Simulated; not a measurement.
Starting structure for a constructed model of the (100) surface of rock-salt TiC, a layer of Ta, one atom over each Ti (bottom of the slab: a bare face, its two planes held).

```xyz
13
Lattice="3.0639 0.0000 0.0000 0.0000 3.0639 0.0000 0.0000 0.0000 30.5000" Properties=species:S:1:pos:R:3 pbc="T T T"
C      0.0000     0.0000     8.1237
Ti     1.5320     1.5320     8.1237
C      1.5320     1.5320    10.2902
Ti     0.0000     0.0000    10.2902
C      0.0000     0.0000    12.4567
Ti     1.5320     1.5320    12.4567
C      1.5320     1.5320    14.6233
Ti     0.0000     0.0000    14.6233
C      0.0000     0.0000    16.7898
Ti     1.5320     1.5320    16.7898
C      1.5320     1.5320    18.9563
Ti     0.0000     0.0000    18.9563
Ta     0.0000     0.0000    22.3763
```

Level of theory: PBE (plane waves to 420 eV, PAW).

Slab: 13 atoms, 14.3 Å thick at the start with caps and adatoms; k 12x12x1, smearing 0.1 eV, dipole-corrected; 4 atoms held, the rest relaxed; held to the start's symmetry, so lower structures may exist; no spin, no spin-orbit, no U. Held atoms (counted from 1): 1, 2, 3, 4.

Question: Which atoms move most when this structure relaxes, how far, and what energy is gained?

Answer: the energy falls by 0.61 eV. In PBE it lies 2.59 eV a 1x1 cell over the lowest computed structure of the same composition (a layer of Ta, one atom over each C). Moves over a fifth of the largest (Å, atoms counted from 1):

```csv
atom,Δx,Δy,Δz
Ta13,0.00,0.00,-0.98
C11,0.00,0.00,0.28
```

Path of the relaxation:

```tsv
step	E − E_final (eV)	largest force component (eV/Å)
1	0.611	0.690
2	0.483	0.553
4	0.178	0.806
5	0.055	0.386
6	0.023	0.214
7	0.004	0.242
9	0.000	0.021
10	0.000	0.003
```
